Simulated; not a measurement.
Here is the system:

```
CELL_PARAMETERS angstrom
      4.79946     0.00000     0.00000
      0.00000     4.80229     0.00000
      0.00000     0.00000     7.43604
ATOMIC_POSITIONS crystal
  Te 0.73287 0.51716 0.37503
  Te 0.76713 0.48284 0.87503
  Te 0.23287 0.98284 0.62497
  Te 0.26713 0.01716 0.12497
  O  0.49977 0.14006 0.93175
  O  0.00023 0.85994 0.43175
  O  0.99977 0.35994 0.06825
  O  0.50023 0.64006 0.56825
  O  0.39040 0.24927 0.31832
  O  0.10960 0.75073 0.81832
  O  0.89040 0.25073 0.68168
  O  0.60960 0.74927 0.18168
```

No spin polarisation.

Calculations: PBEsol/PAW, no spin-orbit coupling, earlier PAW set. k-mesh 6×6×4 (Γ-centred); smearing 0.05 eV (Fermi–Dirac).

**Question.** Predict the band gap, smallest direct gap, gap character and width of the top valence band.

**Answer.** The band gap is 2.98 eV. The smallest direct gap comes out as 3.02 eV and the gap character is indirect, k = (1/3, 0, 1/4) in the run's primitive reciprocal basis → k = (0.167, 1/3, 0) in the run's primitive reciprocal basis. The width of the top valence band is 0.60 eV.

Spin-orbit coupling, missing from the scalar runs, can matter with Te. Load acts through the strain it causes; cell and atoms are relaxed under it. Stability against distortions was not tested. The cell was made from TeO2 by this change: pressure 0.9 GPa. The starting structure was orthorhombic (P2_12_12_1, No. 19), but it relaxed to tetragonal P4_12_12 (No. 92) before loading, and the compressed cell keeps that symmetry within 0.01 Å. Band edges are read at points of the k-mesh.
